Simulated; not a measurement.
Start from ZrSe2 in the CdI2 type structure (space group P-3m1, No. 164; a = 3.7351 Å, c = 6.0315 Å; layered, stacked along the Cartesian z axis).

The stacking is left as it is: one layer a cell, each layer directly above the last with no sideways shift. Only the level of theory changes.

Levels (PAW): PBE-D3(BJ) (420 eV, scalar-relativistic without spin-orbit coupling); HSE06+SOC (420 eV, noncollinear with spin-orbit coupling).

The geometry is relaxed with PBE-D3(BJ).

* **PBE-D3(BJ) band gap**: under 0.05 eV
* **PBE-D3(BJ) valence-band top at Γ**: 0.00, -0.11, -0.11 eV

Predict the band gap and valence-band top at Γ from HSE06+SOC.

The band gap changes from under 0.05 eV to 0.48 eV; the valence-band top at Γ (three highest Kramers pairs, from the VBM) goes from 0.00, -0.11, -0.11 eV to 0.00, -0.09, -0.60 eV.

Single points use the geometry relaxed with PBE-D3(BJ). HSE06 was sampled on its mesh, a few special points and the semilocal edge points, so its gap is an upper bound. The spin-orbit shifts are approximate. No symmetry-breaking start was tried, so stability is untested. No dispersion term is included in some or all runs, though the crystal is layered or molecular. Whether a small gap is open or closed can change with the level of theory.
